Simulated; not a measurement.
# Stackings of ZrSe2 on GaSe

Shifts are of the upper layer in fractions of its own cell; each row is held in its registry by symmetry or ends near it. The vacuum step is the top level less the bottom one. Sheets (ZrSe2 octahedral (1T); with Se of the lower layer towards Se of the upper; layers strained to one cell).

Level of theory: PBE+D3(BJ) (plane waves to 420 eV, PAW). No spin–orbit coupling; PBE gaps are too small against experiment. A dipole correction is on.

```tsv
registry and contact	space group	spacing (Å)	energy over the lowest (meV/Å²)	vacuum step (eV)	PBE gap (eV)
antiparallel, no shift; facing atoms over hollows or bridges	P3m1	3.02	0.6	+0.10	0.44
antiparallel, shifted by (1/3,2/3); facing Se atop Se	P3m1	3.61	7.7	+0.21	0.45
antiparallel, shifted by (2/3,1/3); facing atoms over hollows or bridges	P3m1	3.09	2.0	-0.02	0.43
parallel, no shift; facing Se atop Se	P3m1	3.61	7.8	+0.19	0.45
parallel, shifted by (1/3,2/3); facing atoms over hollows or bridges	P3m1	2.97	0.0	+0.09	0.44
parallel, shifted by (2/3,1/3); facing atoms over hollows or bridges	P3m1	(withheld)	2.2	+0.04	0.43
```

### Question
Some entries are withheld; supply them.

### Answer

- parallel, shifted by (2/3,1/3); facing atoms over hollows or bridges, spacing (Å): 3.12
